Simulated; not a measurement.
CdSe under load (space group P6_3mc), the program with PBE with spin-orbit coupling, rigid bands. Condition of this run: hydrostatic pressure of -0.7 GPa (compression positive) (the target of the relaxation). Band gap 0.52 eV, N_c = 4.34e17 cm⁻³ and N_v = 2.34e19 cm⁻³ at 300 K, conductivity masses along x (a = (4.32, 0.00, 0.00) Å; b = (-2.16, 3.74, 0.00) Å; c = (0.00, 0.00, 7.05) Å) of 0.0746 mₑ (electrons) and 0.910 mₑ (holes). Take k_BT = 0.02585 eV.

What built-in voltage has an abrupt junction with N_A = 1e17 and N_D = 1e17 cm⁻³, all dopants ionised?

V_bi = E_g/e − (k_BT/e) ln(N_c N_v/(N_A N_D)) = 0.52 − 0.02585 × 6.92 = 0.34 V, for the computed gap.

What thermal injection velocity √(2k_BT/πm) limits a ballistic channel along the direction named?

1.97e7 cm/s for electrons and 5.64e6 cm/s for holes, a ratio of √(m_h/m_e) = 3.49, for dilute carriers.

Find the intrinsic carrier density and the intrinsic Fermi level.

n_i = √(N_c N_v) exp(−E_g/2k_BT) = 3.19e18 × exp(−10.06) = 1.4e14 cm⁻³. The level lies (k_BT/2) ln(N_v/N_c) = 52 meV from mid-gap (positive towards the conduction band). Each 0.1 eV added to the gap lowers n_i by a factor of 6.9.

Rigid bands with the computed gap; masses take one relaxation time for all states. Geometry: cell and atoms relaxed with PBEsol.
